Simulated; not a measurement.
## AgCl: response to strain

Base system: AgCl in the rock salt structure (space group Fm-3m, No. 225; a = 5.447 Å). Axes: x, y, z lie along the cube axes.

Strains are applied to the cell and any free atomic positions relax; under biaxial strain the out-of-plane vector relaxes too.

The values are results of an electronic-structure code, PBEsol, PAW, cutoff 420 eV, no SOC, not measurements.

Notes on the quantities. energy relative to the base: free energy F.

```json
[
 {"biaxial strain, plane normal [111], relaxed out of plane (%)": "0", "energy relative to the base (meV/atom)": "0.0"},
 {"biaxial strain, plane normal [111], relaxed out of plane (%)": "0.42", "energy relative to the base (meV/atom)": "0.1"},
 {"biaxial strain, plane normal [111], relaxed out of plane (%)": "0.83", "energy relative to the base (meV/atom)": "0.2"},
 {"biaxial strain, plane normal [111], relaxed out of plane (%)": "1.25", "energy relative to the base (meV/atom)": "0.5"},
 {"biaxial strain, plane normal [111], relaxed out of plane (%)": "1.67", "energy relative to the base (meV/atom)": "?"},
 {"biaxial strain, plane normal [111], relaxed out of plane (%)": "2.08", "energy relative to the base (meV/atom)": "1.4"},
 {"biaxial strain, plane normal [111], relaxed out of plane (%)": "2.5", "energy relative to the base (meV/atom)": "2.0"}
]
```

Question: Fit ΔE = Aε² + Bε³ (ε in %) to the rows shown and predict the withheld row.

Answer: Least squares on the printed values gives A = 0.324 and B = -0.0014 meV/atom (largest residual 0.0 meV/atom); this predicts 0.9 meV/atom, and the run gives 0.9 meV/atom, in agreement.

Stability against distortions was not tested.
